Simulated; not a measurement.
An input (DFT with r2SCAN, PAW potentials and a 500 eV plane-wave cutoff, spin-orbit coupling left out):

Input:
```yaml
crystal:
  lattice:
    - [0, 2.210850264, 2.210850264]
    - [2.2311537632, -0.0203034992, 2.2311537632]
    - [2.2311537632, 2.2311537632, -0.0203034992]
  atoms:
    - { symbol: C, position: [0, 0, 0] }
    - { symbol: Ta, position: [0.5, 0.5, 0.5] }
basis: { ecutwfc: 500, ecutrho_ratio: 4, xc_grid: 4, fft_grid_basis: typed }
kpoints: { mp_grid: { grid: [18, 18, 18] } }
hamiltonian:
  xc: r2scan
  dispersion: none
  pseudopotentials: { kind: paw }
scf: { occupations: { method: fermi_dirac, width: 0.05 }, convergence: { dr2_threshold: 0.0000000002 } }
relax: { f_tol: 0.005, max_steps: 50 }
output: { forces: true, stress: true }
checkpoint: { write: state.ck, write_every: 1000 }
```

Which symmetry and how many k-points will the program report, and about how many plane waves at Γ?

Space group Immm (ITA 71) with 8 operations, k-points 865 of 5832, and 537 plane waves at Γ.

The cells carry an imposed strain or load. Stability against distortions was not tested. The final runs are not spin-polarised. The cell was made from TaC in the rock salt structure (space group Fm-3m, No. 225) by this change: tensor shear ε_yz = −0.91 %.
